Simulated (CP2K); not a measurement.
# Input and output of a self-consistent single point for HfO2 (P2_1/c, 12 atoms in the cell) (CP2K)

Computed with LDA (Pade form), GPW, DZVP-MOLOPT-SR-GTH basis, GTH-PADE potentials (GTH_POTENTIALS) (CP2K).

Input:

```
&GLOBAL
  PROJECT run
  RUN_TYPE ENERGY_FORCE
  PRINT_LEVEL MEDIUM
&END GLOBAL
&FORCE_EVAL
  METHOD Quickstep
  STRESS_TENSOR ANALYTICAL
  &DFT
    BASIS_SET_FILE_NAME BASIS_MOLOPT
    POTENTIAL_FILE_NAME GTH_POTENTIALS
    &QS
      METHOD GPW
      EPS_DEFAULT 1E-11
    &END QS
    &MGRID
      CUTOFF 500
      REL_CUTOFF 50
      NGRIDS 5
    &END MGRID
    &SCF
      SCF_GUESS ATOMIC
      EPS_SCF 1E-7
      MAX_SCF 100
      ADDED_MOS 16
      &DIAGONALIZATION
        ALGORITHM STANDARD
      &END DIAGONALIZATION
      &MIXING
        METHOD BROYDEN_MIXING
        ALPHA 0.4
        NBUFFER 12
        BETA 1
      &END MIXING
      &SMEAR ON
        METHOD FERMI_DIRAC
        ELECTRONIC_TEMPERATURE [K] 580.23
      &END SMEAR
    &END SCF
    &KPOINTS
      SCHEME MONKHORST-PACK 3 3 3
    &END KPOINTS
    &XC
      &XC_FUNCTIONAL PADE
      &END XC_FUNCTIONAL
    &END XC
    &PRINT
      &MO
        EIGENVALUES T
        OCCUPATION_NUMBERS T
        NDIGITS 8
        FILENAME mo
        &EACH
          QS_SCF 0
        &END EACH
        ADD_LAST NUMERIC
      &END MO
      &MULLIKEN ON
      &END MULLIKEN
    &END PRINT
  &END DFT
  &SUBSYS
    &CELL
      ABC 5.01012600 5.06565400 5.18915272
      ALPHA_BETA_GAMMA 90.00000000 99.55879850 90.00000000
      PERIODIC XYZ
    &END CELL
    &COORD
      Hf       0.77348378     2.32037347     3.62244980
      Hf       3.37493322     2.74528053     1.49465520
      Hf       2.94407872     4.85320047     4.05320770
      Hf       1.20433828     0.21245353     1.06389730
      O        1.40128525     3.76140006     5.00749661
      O        2.74713175     1.30425394     0.10960839
      O        2.31627725     1.22857306     2.66816089
      O        1.83213975     3.83708094     2.44894411
      O        0.04412547     1.67551572     1.77179761
      O        4.10429153     3.39013828     3.34530739
      O        4.53514603     4.20834272     0.78675489
      O       -0.38672903     0.85731128     4.33035011
    &END COORD
    &KIND Hf
      BASIS_SET DZVP-MOLOPT-SR-GTH
      POTENTIAL GTH-PADE-q12
    &END KIND
    &KIND O
      BASIS_SET DZVP-MOLOPT-SR-GTH
      POTENTIAL GTH-PADE-q6
    &END KIND
  &END SUBSYS
  &PRINT
    &FORCES ON
    &END FORCES
    &STRESS_TENSOR ON
    &END STRESS_TENSOR
  &END PRINT
&END FORCE_EVAL
```

Log, with long lists cut:

```
 GLOBAL| Method name                                                        CP2K
 GLOBAL| Project name                                                        run
 GLOBAL| Run type                                                   ENERGY_FORCE

 CELL| Volume [angstrom^3]:                                           129.869898
 CELL| Vector a [angstrom]:       5.010     0.000     0.000   |a| =     5.010126
 CELL| Vector b [angstrom]:       0.000     5.066     0.000   |b| =     5.065654
 CELL| Vector c [angstrom]:      -0.862     0.000     5.117   |c| =     5.189153
 CELL| Angle (b,c), alpha [degree]:                                    90.000000
 CELL| Angle (a,c), beta  [degree]:                                    99.558798
 CELL| Angle (a,b), gamma [degree]:                                    90.000000
 CELL| Numerically orthorhombic:                                              NO
 CELL| Periodicity                                                           XYZ

 DFT| Spin restricted Kohn-Sham (RKS) calculation                            RKS
 DFT| Multiplicity                                                             1
 DFT| Number of spin states                                                    1
 DFT| Charge                                                                   0
 DFT| XC density smoothing                                                  NONE
 DFT| XC derivatives                                                          PW

 QS| Method:                                                                 GPW
 QS| Density plane wave grid type                        NON-SPHERICAL FULLSPACE
 QS| Number of grid levels:                                                    5
 QS| Density cutoff [a.u.]:                                                250.0
 QS| Multi grid cutoff [a.u.]: 1) grid level                               250.0
   [... lines left out ...]
 BRILLOUIN| Wavefunction type                                            COMPLEX
 BRILLOUIN| List of Kpoints [2 Pi/Bohr]                                       14
 BRILLOUIN| Number           Weight            X              Y              Z
 BRILLOUIN|     1           0.07407       -0.33333       -0.33333       -0.33333
 BRILLOUIN|     2           0.07407       -0.33333       -0.33333        0.00000
 BRILLOUIN|     3           0.07407       -0.33333       -0.33333        0.33333
   [... 11 lines left out ...]
 *******************************************************************************

 Extrapolation method: initial_guess

 Re-scaling the density matrix to get the right number of electrons
                  # Electrons              Trace(P)               Scaling factor
                           96                96.000                        1.000

 Number of electrons:                                                         96
 Number of occupied orbitals:                                                 48
 Number of molecular orbitals:                                                64

 Number of orbital functions:                                                208
 Number of independent orbital functions:                                    208
 SCF WAVEFUNCTION OPTIMIZATION

  Step     Update method      Time    Convergence         Total energy    Change
     1 NoMix/Diag. 0.40E+00      -     2.81110645      -328.4975030208 -3.28E+02
     2 Broy./Diag. 0.40E+00      -     0.26452869      -315.7889210709  1.27E+01
     3 Broy./Diag. 0.40E+00      -     0.04525896      -326.2360442413 -1.04E+01
     4 Broy./Diag. 0.40E+00      -     0.04973466      -327.4121729292 -1.18E+00
     5 Broy./Diag. 0.40E+00      -     0.00614374      -327.3975978537  1.46E-02
     6 Broy./Diag. 0.40E+00      -     0.00146324      -327.5592908177 -1.62E-01
     7 Broy./Diag. 0.40E+00      -     0.00020055      -327.5446254783  1.47E-02
     8 Broy./Diag. 0.40E+00      -     0.00044424      -327.5578498783 -1.32E-02
     9 Broy./Diag. 0.40E+00      -     0.00002013      -327.5580879921 -2.38E-04
    10 Broy./Diag. 0.40E+00      -     0.00001107      -327.5575874002  5.01E-04
    11 Broy./Diag. 0.40E+00      -     0.00000814      -327.5576364928 -4.91E-05
    12 Broy./Diag. 0.40E+00      -     0.00000139      -327.5576288746  7.62E-06
    13 Broy./Diag. 0.40E+00      -     0.00000151      -327.5576340041 -5.13E-06
    14 Broy./Diag. 0.40E+00      -     0.00000008      -327.5576322043  1.80E-06
  *** SCF run converged in    14 steps ***

  Electronic density on regular grids:        -95.9999999997        0.0000000003
  Core density on regular grids:               95.9999999993       -0.0000000007
  Total charge density on r-space grids:       -0.0000000004
  Total charge density g-space grids:          -0.0000000004

  Overlap energy of the core charge distribution:               0.00000011771372
  Self energy of the core charge distribution:               -618.25018399282590
  Core Hamiltonian energy:                                    158.38959621976355
  Hartree energy:                                             184.70042517257778
  Exchange-correlation energy:                                -52.39746972148649
  Electronic entropic energy:                                  -0.00000000000000
  Fermi energy:                                                 0.36221246651199

  Total energy:                                              -327.55763220425729
  Total energy (extrapolated to T->0):                       -327.55763220425729

                     Mulliken Population Analysis

 #  Atom  Element  Kind  Atomic population                           Net charge
       1     Hf       1         10.488293                              1.511707
       2     Hf       1         10.488293                              1.511707
       3     Hf       1         10.488293                              1.511707
       4     Hf       1         10.488293                              1.511707
       5     O        2          6.801723                             -0.801723
       6     O        2          6.801723                             -0.801723
       7     O        2          6.801723                             -0.801723
       8     O        2          6.801723                             -0.801723
       9     O        2          6.709984                             -0.709984
      10     O        2          6.709984                             -0.709984
      11     O        2          6.709984                             -0.709984
      12     O        2          6.709984                             -0.709984
   [... lines left out ...]
 FORCES|      3 -3.01039443E-03  2.22596289E-05 -4.78298836E-03   5.65154384E-03
 FORCES|      4  3.01039479E-03 -2.22597955E-05  4.78298729E-03   5.65154313E-03
 FORCES|      5 -4.34042833E-03  7.99210150E-04  5.87694961E-04   4.45235222E-03
 FORCES|      6  4.34042697E-03 -7.99210068E-04 -5.87694444E-04   4.45235081E-03
 FORCES|      7  4.34043002E-03  7.99209177E-04 -5.87694859E-04   4.45235369E-03
 FORCES|      8 -4.34043020E-03 -7.99208972E-04  5.87694393E-04   4.45235376E-03
 FORCES|      9 -1.11176340E-03  6.15362511E-04 -2.44700722E-03   2.75726916E-03
 FORCES|     10  1.11176400E-03 -6.15362703E-04  2.44700779E-03   2.75726995E-03
 FORCES|     11  1.11176798E-03  6.15360858E-04  2.44701456E-03   2.75727715E-03
 FORCES|     12 -1.11176716E-03 -6.15361281E-04 -2.44701435E-03   2.75727672E-03
 FORCES| Sum     6.43969947E-11 -3.30985239E-15 -9.62121216E-11
 FORCES| Total atomic force                                       1.15774545E-10

 STRESS| Analytical stress tensor [bar]
 STRESS|                        x                   y                   z
 STRESS|      x       -1.12144135462E+04  -7.98052583400E-03   5.50517844331E+03
 STRESS|      y       -7.98052583400E-03  -2.58199272836E+03   5.10873903533E-03
 STRESS|      z        5.50517844331E+03   5.10873903533E-03  -7.56700160889E+03
 STRESS| 1/3 Trace                                            -7.12113596114E+03
```

The run converged in 14 iterations.

The starting cell comes from a database of computed structures (which also holds hypothetical and non-ambient phases and stackings), without a prior relaxation at this level. Its lattice was rescaled by a random factor within 2.5 % of one. Values carry the incompleteness of an atom-centred basis.

Cost on one core of a shared machine: roughly 2 min.
